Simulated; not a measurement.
# KMgF3, response to strain

The parent structure is KMgF3 in the cubic perovskite structure (space group Pm-3m, No. 221; a = 3.991 Å). Axes: x, y, z lie along the cube axes.

Strains are applied to the cell and any free atomic positions relax.

Method: PBEsol, PAW, cutoff 420 eV, no spin-orbit coupling.

Notes on the quantities. energy relative to the base: free energy F; pressure: mean of the normal stresses, compression positive.

```tsv
case	energy relative to the base	pressure	volume per atom
base	0 meV/atom	0.01 GPa	12.72 Å³
uniaxial strain ε_zz = −3.00 %	+5.5 meV/atom	2.48 GPa	12.34 Å³
uniaxial strain ε_zz = −2.40 %	+3.5 meV/atom	1.94 GPa	12.41 Å³
uniaxial strain ε_zz = −1.80 %	+1.9 meV/atom	1.41 GPa	12.49 Å³
uniaxial strain ε_zz = −1.20 %	+0.9 meV/atom	0.92 GPa	12.56 Å³
uniaxial strain ε_zz = −0.60 %	+0.2 meV/atom	0.45 GPa	12.64 Å³
```

No phonon test of stability was made.
